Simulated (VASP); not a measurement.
**Mg2Sn: energy against strain**

Mg2Sn (antifluorite, Fm-3m, 25.548 Å³/atom and stress up to 0.06 GPa in the relaxed cell, cube axes along x, y and z) under an equal strain ε along x and y, with z held. PBEsol in VASP (plane waves, PAW), 480 eV, 8×8×8 Γ-centred mesh, Methfessel-Paxton smearing 0.10 eV; ions are relaxed, or left where forces stay under 0.02 eV/Å, within the symmetry of each cell.

Here s stands for strain and y for E less E0.

| strain (%) | E less E0 (meV/atom) |
|---|---|
| -3.00 | ? |
| -1.50 | 3.70 |
| -1.00 | 1.58 |
| -0.50 | 0.36 |
| 0.00 | 0.00 |
| 0.50 | 0.48 |
| 1.00 | 1.78 |
| 1.50 | 3.85 |

Problem. Fit y against s with a parabola, and predict the withheld value at s = -3.00.

Solution. Least squares gives y = 0.001 + 0.0693·s + 1.6776·s². Residuals (row less fit): 0.028, -0.029, -0.026, -0.001, 0.025, 0.032, -0.030; standard error 0.035 (degrees of freedom: 4). Twice the quadratic coefficient over the volume, 2 × 1.6776 meV × 10⁴ × 0.1602 / 25.548 Å³, is the elastic constants 2(C11 + C12) = 210 ± 2 GPa (± standard error of the fit, which holds the terms cut off). At the withheld row, y = 0.001 + 0.0693 × (-3.0) + 1.6776 × (-3.0)² = 14.891 meV/atom. The calculation gives 15.82 meV/atom, 0.929 meV/atom above the prediction (5.9 % of the range of y in the table). The row lies outside the fitted rows, so this is an extrapolation. From the scatter of the fitted rows alone, a prediction at this place has a standard error of 0.133 meV/atom, so the miss is 7.0 times that.

A polynomial of degree 3 through the 12 other runs of the series gives 15.82 there, so most of the miss is curvature that the fit leaves out. This level leaves no gap over 0.05 eV at strain -3.00, -1.50, -1.00, -0.50, 0.00, 0.50, 1.00, 1.50 %. Rows are the converged runs of the series near zero and its far end, less any whose ions stayed unrelaxed beside relaxed ones; series whose fitted rows scatter by over a few per cent of the range, as at a crossing or softening among them, aren't shown in this form. Most that stay on the fit to the last digits aren't either.
